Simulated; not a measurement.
zinc blende AlP, (110) cell, on its own PBE lattice.

```xyz
4
Lattice="3.8952 0.0000 0.0000 0.0000 5.5074 0.0000 0.0000 0.0000 3.8952" Properties=species:S:1:pos:R:3 pbc="T T T"
Al     0.0000     0.0000     0.0000
P      1.9476     1.3769     0.0000
Al     1.9476     2.7537     1.9476
P      0.0000     4.1306     1.9476
```

Methods: PBE (plane waves to 420 eV, PAW); PBE with spin-orbit coupling (plane waves to 420 eV, PAW); HSE06 (plane waves to 420 eV, PAW); HSE06 with spin-orbit coupling (plane waves to 420 eV, PAW). Geometries and values that name no level are of the first. Values not marked SOC have no spin–orbit coupling; PBE gaps are too small against experiment. Its k-point mesh 8×6×8, Fermi–Dirac width 0.01 eV. HSE06 ran on meshes of its own (5×4×5, 4×3×4); its edges and gaps are taken over the mesh and over extra points off it, mostly where PBE has its edges.

All levels ran on one geometry.

```tsv
level	mesh	gap (eV)	valence edge over the mean potential (eV)	conduction edge (eV)
PBE	8×6×8	1.63	2.66	4.30
HSE06	5×4×5	…	…	…
PBE+SOC	8×6×8	1.61	2.68	4.30
HSE06+SOC	4×3×4	…	…	…
```

Problem. What belongs in the gaps?

Solution. 
- HSE06, gap (eV): 2.32
- HSE06, valence edge over the mean potential (eV): 2.19
- HSE06, conduction edge (eV): 4.50
- HSE06+SOC, gap (eV): 2.29
- HSE06+SOC, valence edge over the mean potential (eV): 2.21
- HSE06+SOC, conduction edge (eV): 4.51

Problem. How far does the split-off band lie under the valence top at Γ?

Solution. 0.06 eV (PBE+SOC), 0.07 eV (HSE06+SOC).
